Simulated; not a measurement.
Starting structure for SiH2 on the (111) surface of silicon (2x1 π-bonded chains, buckling started the other way; a constructed slab, bottom: 2 H on 2 bottom sites), one in a cell of 52 Å², started at the site 'bridge Si-Si (span 5.9 Å)'.

```xyz
39
Lattice="7.7357 0.0000 0.0000 0.0000 6.6994 0.0000 0.0000 0.0000 31.0000" Properties=species:S:1:pos:R:3 pbc="T T T"
Si     0.0000     0.0000    11.1318
Si     3.8679     0.0000    11.1318
Si     1.9339     3.3497    11.1318
Si     5.8018     3.3497    11.1318
Si     0.0000     2.2331    11.9213
Si     3.8679     2.2331    11.9213
Si     1.9339     5.5828    11.9213
Si     5.8018     5.5828    11.9213
Si     0.0000     2.2589    14.2711
Si     3.8679     2.2589    14.2711
Si     1.9339     5.5548    14.2985
Si     5.8018     5.5548    14.2985
Si     1.9339     1.1120    14.9752
Si     5.8018     1.1120    14.9752
Si     0.0000     4.4682    15.1659
Si     3.8679     4.4682    15.1659
Si     1.9339     1.1039    17.2943
Si     5.8018     1.1039    17.2943
Si     0.0000     4.4585    17.5934
Si     3.8679     4.4585    17.5934
Si     0.0000     0.0819    18.1819
Si     3.8679     0.0819    18.1819
Si     1.9339     3.2574    18.2912
Si     5.8018     3.2574    18.2912
Si     0.0000     0.8725    20.4384
Si     3.8679     0.8725    20.4384
Si     1.9339     2.2602    20.5069
Si     5.8018     2.2602    20.5069
Si     0.0000     5.5958    21.7783
Si     3.8679     5.5958    21.7783
Si     1.9339     4.4685    21.2338
Si     5.8018     4.4685    21.2338
H      0.0000     0.0032     9.6284
H      3.8679     0.0032     9.6284
H      1.9339     3.3487     9.6269
H      5.8018     3.3487     9.6269
Si     0.9670     1.6825    22.4583
H      2.1170     1.6825    23.4083
H     -0.1830     1.6825    23.4083
```

The numbers are results of PBE (plane waves to 420 eV, PAW), not measurements.

Slab: 39 atoms, 12.2 Å thick at the start with caps and adatoms under the adsorbate (thin: gaps and levels are the slab's own); k 3x3x1, smearing 0.01 eV, dipole-corrected; 20 atoms held, the rest relaxed; no symmetry held; no spin, no spin-orbit, no U, no dispersion correction. Held atoms (counted from 1): 1, 2, 3, 4, 5, 6, 7, 8, 9, 10, 11, 12, 13, 14, 15, 16, 33, 34, 35, 36.

Which atoms move most when this structure relaxes, how far, and what energy is gained?

the energy falls by 3.27 eV; the adsorbate broke or entered a bond of the host. At the end it is bonded to 2 Si. In PBE it is, or lies within 0.03 eV of, the lowest of the starts that converged. Moves over a fifth of the largest (Å, atoms counted from 1):

| atom | Δx | Δy | Δz |
|---|---|---|---|
| H38 | 0.10 | -1.98 | 0.78 |
| Si37 | 0.23 | -1.53 | 0.73 |
| Si27 | -0.04 | -0.70 | 0.86 |
| H39 | 0.26 | -0.85 | 0.52 |
| Si32 | 0.12 | -0.43 | 0.76 |
| Si30 | 0.24 | -0.52 | -0.65 |
| Si31 | 0.07 | -0.58 | -0.46 |

Path of the relaxation:

```tsv
step	E − E_final (eV)	largest force component (eV/Å)
1	3.266	2.693
4	1.926	0.941
6	1.282	0.751
9	0.429	0.296
11	0.228	0.144
14	0.076	0.099
16	0.023	0.228
20	0.000	0.016
```
